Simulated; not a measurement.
Start of a relaxation of (W,Ta) alloy cell TaW (body-centred cubic start), prepared with a machine-learned potential:

```xyz
16
Lattice="1.6173 -4.8607 -4.8669 4.8675 1.6234 4.8691 -4.8694 -4.8687 1.6244" Properties=species:S:1:pos:R:3 pbc="T T T"
Ta    -1.6688    -8.0681    -1.5705
Ta    -0.0191    -6.4448    -3.2209
W     -3.2532    -6.5028    -0.0020
W     -1.6148    -4.8664    -1.6178
W     -0.0012    -6.4706     0.0068
W      1.5969    -4.8438    -1.5918
Ta    -1.5856    -4.9054     1.5753
W      0.0181    -3.2609    -0.0277
W      1.6131    -4.8549     1.6146
W      3.2298    -3.2383    -0.0017
Ta    -0.0264     0.0266     0.0015
Ta     0.0241    -3.2706     3.2459
Ta     1.6341    -1.6600     1.6014
W      4.8694    -1.6265     1.6349
Ta     1.6057    -1.6023     4.8614
Ta     3.2596    -0.0184     3.2551
```

Computed with PBE (plane waves to 420 eV, PAW). No spin–orbit coupling; the runs are not spin-polarised. Its k-point mesh 5×6×5, Fermi–Dirac width 0.05 eV.

Held fixed: nothing of the cell; free forces relaxed under 0.03 eV/Å.

Task: What does it relax into, and how much energy is released?

Result: The energy falls by 0.068 eV, and the end has space group P-1.

```xyz
16
Lattice="1.6054 -4.8413 -4.8441 4.8677 1.6239 4.8511 -4.8853 -4.8905 1.6409" Properties=species:S:1:pos:R:3 pbc="T T T"
Ta    -1.6777    -8.0865    -1.5714
Ta    -0.0226    -6.4536    -3.2242
W     -3.2668    -6.5228     0.0322
W     -1.6305    -4.8829    -1.5903
W     -0.0284    -6.4640     0.0164
W      1.5779    -4.8317    -1.5892
Ta    -1.6176    -4.9003     1.6199
W      0.0122    -3.2646    -0.0031
W      1.5907    -4.8485     1.6253
W      3.2205    -3.2134    -0.0021
Ta    -0.0061     0.0177    -0.0176
Ta    -0.0093    -3.2728     3.2694
Ta     1.6126    -1.6427     1.6318
W      4.8670    -1.6239     1.6335
Ta     1.6018    -1.6136     4.8532
Ta     3.2505    -0.0175     3.2497
```
